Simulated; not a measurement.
A periodic model of amorphous Al$_{48}$O$_{36}$N$_{24}$: The frame is taken from the quench, at a set temperature of 300 K (mean kinetic temperature of the stretch 330 K), run with the CHGNet potential and a short-range wall. O and N atoms were pushed apart under 1.9 Å during the dynamics, to hinder bonds among them. The volume is set by the preparation, not predicted. It is a model cell: composition and starting density were chosen by hand, and all elements were melted together. The stretch lasted under a few ps.

```
Al4N2O3
1.0
   10.50681     0.00000     0.00000
    0.00000    10.50681     0.00000
    0.00000     0.00000    10.50681
Al O N
48 36 24
Direct
  0.00182   0.58395   0.73609
  0.76525   0.11562   0.28393
  0.55149   0.56990   0.79267
  0.26988   0.95900   0.37801
  0.34890   0.74444   0.83076
  0.30644   0.20689   0.01791
  0.74197   0.10423   0.87032
  0.28655   0.45384   0.80232
  0.61002   0.24013   0.05945
  0.66184   0.53797   0.12605
  0.24974   0.60485   0.54992
  0.45798   0.78047   0.56961
  0.97242   0.89186   0.31118
  0.40434   0.22893   0.33094
  0.07506   0.35522   0.90235
  0.95194   0.65030   0.46564
  0.92863   0.87745   0.80212
  0.96124   0.01248   0.06415
  0.45019   0.55434   0.33498
  0.72164   0.92867   0.10679
  0.90980   0.34167   0.40634
  0.75134   0.46679   0.61132
  0.61000   0.86361   0.83064
  0.42502   0.53149   0.05379
  0.17269   0.05680   0.80424
  0.82090   0.40849   0.89034
  0.67314   0.20251   0.55725
  0.65241   0.38805   0.32140
  0.38035   0.09375   0.57671
  0.46908   0.36654   0.57534
  0.90611   0.59682   0.22592
  0.10623   0.85359   0.56227
  0.78093   0.67729   0.93876
  0.82350   0.99471   0.56431
  0.22972   0.90420   0.03286
  0.20013   0.35098   0.50960
  0.48614   0.81001   0.09858
  0.69366   0.74881   0.32974
  0.56805   0.95949   0.39193
  0.95265   0.26603   0.67626
  0.14037   0.19073   0.21497
  0.17500   0.48176   0.24548
  0.06674   0.71169   0.02035
  0.70973   0.76098   0.60308
  0.93971   0.31453   0.15095
  0.21569   0.72414   0.23551
  0.43404   0.04229   0.88068
  0.07415   0.10255   0.47865
  0.21554   0.75694   0.93454
  0.39963   0.64981   0.46352
  0.71081   0.83677   0.95481
  0.30317   0.22846   0.19098
  0.60269   0.03041   0.81507
  0.46995   0.18320   0.98114
  0.95159   0.50220   0.37749
  0.72273   0.26918   0.91333
  0.08197   0.92593   0.73711
  0.64631   0.24221   0.23163
  0.03426   0.17699   0.08210
  0.13203   0.06118   0.32189
  0.53500   0.64879   0.07553
  0.79375   0.65334   0.10123
  0.81132   0.15437   0.66139
  0.33393   0.84980   0.16337
  0.06912   0.21339   0.79193
  0.21084   0.99678   0.53884
  0.08890   0.34670   0.24991
  0.42102   0.05736   0.33327
  0.29071   0.22553   0.44841
  0.11935   0.48515   0.79267
  0.20208   0.49111   0.41754
  0.62477   0.59100   0.29913
  0.68615   0.08675   0.04464
  0.79000   0.43749   0.20589
  0.88679   0.00708   0.91076
  0.33147   0.09284   0.74055
  0.31881   0.73219   0.66321
  0.70032   0.54257   0.89250
  0.59155   0.45751   0.66379
  0.89625   0.21400   0.29426
  0.24716   0.33888   0.93102
  0.80253   0.62124   0.56787
  0.43287   0.93695   0.52993
  0.54665   0.41976   0.08326
  0.06963   0.67645   0.59353
  0.06368   0.87702   0.08725
  0.96747   0.96305   0.48696
  0.48164   0.38808   0.38427
  0.03562   0.27410   0.51460
  0.56104   0.72589   0.71907
  0.39508   0.57023   0.87523
  0.88509   0.43300   0.72350
  0.61464   0.80725   0.46857
  0.16204   0.81692   0.36553
  0.69963   0.07023   0.44545
  0.94207   0.40475   0.00198
  0.50709   0.20395   0.59279
  0.33000   0.56747   0.20673
  0.60504   0.87273   0.21702
  0.24919   0.05501   0.95971
  0.45316   0.87108   0.92522
  0.78591   0.87898   0.69109
  0.75008   0.34394   0.47077
  0.08406   0.62337   0.16806
  0.94527   0.70211   0.86534
  0.87121   0.73566   0.33603
  0.85724   0.98549   0.20685
  0.30039   0.42717   0.63159
```

These are PBE, scalar-relativistic without spin-orbit coupling (plane waves to 420 eV, PAW) values and carry that method's errors. Sampling: the zone centre alone; Fermi-Dirac width 0.02 eV; no spin polarisation.

Task: What static pressure (without the ions' kinetic part) does the frame have on this sampling and cutoff?

Result: 3.33 GPa

Task: Which atoms bear the largest forces, and how large is the r.m.s. force component?

Result: Al33 (3.32 eV/Å along [0.68, 0.73, 0.02]), Al42 (3.25 eV/Å along [0.31, 0.93, 0.19]), Al43 (2.63 eV/Å along [-0.28, 0.39, -0.88]), O80 (2.57 eV/Å along [0.45, 0.81, -0.36]), O51 (2.55 eV/Å along [0.54, -0.59, 0.60]), Al26 (2.54 eV/Å along [-0.82, -0.12, -0.56]), Al12 (2.47 eV/Å along [0.48, -0.87, -0.11]), O69 (2.44 eV/Å along [-0.64, -0.34, 0.69]). The r.m.s. component is 0.87 eV/Å.
